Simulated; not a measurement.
Given:

```xyz
3
Lattice="0.0513 3.0004 3.0004 3.0004 0.0513 3.0004 3.0517 3.0517 0.0000" Properties=species:S:1:pos:R:3 pbc="T T T"
Pb     0.0000     0.0000     0.0000
F      1.5258     1.5258     1.4819
F      4.5775     4.5775     4.5189
```

No spin polarisation.

Calculations: PBE (PAW, without spin-orbit coupling). Settings: 10×10×10 k-points, 0.05 eV Fermi–Dirac smearing.

Question: Predict the gap character and pressure.

Answer: 
- Gap character = indirect, W → T
- Pressure (mean of the normal stresses, compression positive) = 0.04 GPa

Spin-orbit coupling, missing from the scalar runs, can matter with Pb. The cells carry an imposed strain or load. No phonon test of stability was made. The cell was made from PbF2 in the fluorite structure (space group Fm-3m, No. 225) by this change: tensor shear ε_xy = +1.71 %.
